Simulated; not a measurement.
# Li(Nb,Ta)O3: Li4Nb3TaO12

A 40-atom cell of Li(Nb,Ta)O3 started in the LiNbO3 type structure, site fractions Nb 0.750, Ta 0.250, short-range order +0.11 in the first shell of the mixed sites (0 is random, a negative value favours unlike neighbours), space group Cc at the end.

The mixing enthalpy is taken against the end members in the LiNbO3 type structure (the ferroelectric form that both LiNbO3 and LiTaO3 take at room temperature), relaxed in the same cell and mesh.

Levels used, each named beside its values: PBE (plane waves to 420 eV, PAW); PBE with spin-orbit coupling (plane waves to 420 eV, PAW). Geometries and values that name no level are of the first. Values not marked SOC have no spin–orbit coupling; the runs are not spin-polarised; PBE gaps are too small against experiment. Its k-point mesh 3×3×3, Fermi–Dirac width 0.01 eV.

volume per atom: 10.88 Å³
Li–O bonds: 2.178 Å on average, from 2.065 to 2.292 (48)
Li–Nb distances (neighbouring cations, not bonds): 3.215 Å on average, from 3.059 to 3.420 (42)
Nb–O bonds: 2.019 Å on average, from 1.879 to 2.162 (36)
Li–Ta distances (neighbouring cations, not bonds): 3.216 Å on average, from 3.034 to 3.432 (14)
mixing enthalpy per site of the mixed sublattice: 3 meV
departure of the mean lattice parameter from Vegard's line: under 0.15 %, inside the noise of the relaxations
PBE gap over the mesh and listed points off it: 3.54 eV
PBE gap on the 3×3×3 mesh alone: 3.58 eV
PBE+SOC gap on the 3×3×3 mesh alone: 3.55 eV

```yaml
crystal:
  lattice:
    - [0.00000, -5.99612, -4.66511]
    - [-5.18981, 2.99594, -4.66239]
    - [5.18981, 2.99594, -4.66239]
  atoms:
    - { symbol: Li, position: [0.77937, 0.78047, 0.28087] }
    - { symbol: Li, position: [0.78046, 0.28088, 0.77997] }
    - { symbol: Li, position: [0.28168, 0.78000, 0.78108] }
    - { symbol: Li, position: [0.27891, 0.27848, 0.27888] }
    - { symbol: Li, position: [0.27937, 0.28087, 0.78047] }
    - { symbol: Li, position: [0.28046, 0.77997, 0.28088] }
    - { symbol: Li, position: [0.77891, 0.27888, 0.27848] }
    - { symbol: Li, position: [0.78168, 0.78108, 0.78000] }
    - { symbol: Nb, position: [0.49965, 0.50090, 0.99698] }
    - { symbol: Nb, position: [0.50115, 0.99694, 0.49937] }
    - { symbol: Ta, position: [0.99362, 0.49603, 0.49713] }
    - { symbol: Nb, position: [0.00012, 0.00008, 0.00003] }
    - { symbol: Nb, position: [0.99965, 0.99698, 0.50090] }
    - { symbol: Nb, position: [0.00115, 0.49937, 0.99694] }
    - { symbol: Nb, position: [0.50012, 0.00003, 0.00008] }
    - { symbol: Ta, position: [0.49362, 0.49713, 0.49603] }
    - { symbol: O, position: [0.73380, 0.03883, 0.41449] }
    - { symbol: O, position: [0.73373, 0.54016, 0.91616] }
    - { symbol: O, position: [0.23378, 0.03960, 0.91506] }
    - { symbol: O, position: [0.23446, 0.53694, 0.41725] }
    - { symbol: O, position: [0.91597, 0.73470, 0.53772] }
    - { symbol: O, position: [0.91482, 0.23363, 0.03959] }
    - { symbol: O, position: [0.41463, 0.73402, 0.03858] }
    - { symbol: O, position: [0.41733, 0.23385, 0.53879] }
    - { symbol: O, position: [0.04016, 0.91584, 0.23365] }
    - { symbol: O, position: [0.03686, 0.41547, 0.73476] }
    - { symbol: O, position: [0.53951, 0.91529, 0.73393] }
    - { symbol: O, position: [0.53842, 0.41651, 0.23390] }
    - { symbol: O, position: [0.03842, 0.23390, 0.41651] }
    - { symbol: O, position: [0.03951, 0.73393, 0.91529] }
    - { symbol: O, position: [0.54016, 0.23365, 0.91584] }
    - { symbol: O, position: [0.53686, 0.73476, 0.41547] }
    - { symbol: O, position: [0.23373, 0.91616, 0.54016] }
    - { symbol: O, position: [0.23380, 0.41449, 0.03883] }
    - { symbol: O, position: [0.73378, 0.91506, 0.03960] }
    - { symbol: O, position: [0.73446, 0.41725, 0.53694] }
    - { symbol: O, position: [0.91463, 0.03858, 0.73402] }
    - { symbol: O, position: [0.91733, 0.53879, 0.23385] }
    - { symbol: O, position: [0.41482, 0.03959, 0.23363] }
    - { symbol: O, position: [0.41597, 0.53772, 0.73470] }
```
